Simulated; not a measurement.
What biaxial strain +1.50 %, plane normal [001], relaxed out of plane does to ZnSiP2

Base system: ZnSiP2 in the chalcopyrite structure (space group I-42d, No. 122; a = 5.419 Å, c = 10.540 Å). Axes: x, y, z lie along a, b, c of the conventional cell.

Modification: tensile biaxial strain of 1.50 % in the plane normal to [001], as in epitaxy on a mismatched substrate; the out-of-plane cell vector and the atoms relax.

Level of theory: plane-wave PAW DFT at the PBE level (unnamed code 420 eV), no spin-orbit coupling. Settings: 9×9×9 k-points, 0.05 eV Fermi–Dirac smearing.

| quantity | base | changed | shift |
|---|---|---|---|
| volume per atom | 19.34 Å³ | 19.65 Å³ | +0.31 Å³ |
| shortest interatomic distance | 2.272 Å | 2.280 Å | +0.008 Å |
| energy relative to the base (free energy F) | 0 meV/atom | +3.5 meV/atom | +3.5 meV/atom |
| pressure (mean of the normal stresses, compression positive) | 0.00 GPa | -1.27 GPa | -1.276 GPa |
| band gap | 1.36 eV | 1.21 eV | -0.15 eV |
| gap character | direct at Γ | direct at Γ | – |
| width of the top valence band | 1.19 eV | 1.24 eV | +0.05 eV |
| electron mass | 1.5 mₑ along c, 0.26 mₑ across (at Γ) | 2.0 mₑ out of plane, 0.27 mₑ in plane (at Γ) | – |
| hole mass | 0.16 mₑ along c, 0.40 mₑ across (at Γ) | 0.15 mₑ out of plane, 0.39 mₑ in plane (at Γ) | – |
| valence-band top at Γ (three highest levels, from the VBM) | 0.00, -0.13, -0.13 eV | 0.00, -0.25, -0.25 eV | – |
| out-of-plane strain | – | -1.39 % | – |
| ratio −ε⊥/ε∥ | – | 0.93 | – |
| mean in-plane stress (compression positive) | – | -1.9 GPa | – |

Final structure (turned so that z lies along the plane normal):

```xyz
8
Lattice="5.4998 0.0000 0.0000 0.0000 5.4998 0.0000 2.7499 -2.7499 5.1964" Properties=species:S:1:pos:R:3 pbc="T T T"
Zn     0.0000     0.0000     0.0000
Zn     2.7499     0.0000     2.5982
Si     2.7499     2.7499     0.0000
Si     5.4998     2.7499     2.5982
P      4.1249     1.4771     1.2991
P      4.2270    -1.3750     3.8973
P      1.3750     4.0227     1.2991
P      6.7726     1.3750     3.8973
```

Cost of the whole job for the changed cell (relaxation, final SCF and bands): very roughly 4 core-minutes.

Effective masses come from finite differences of ±0.01 Å⁻¹. Stability against distortions was not tested.
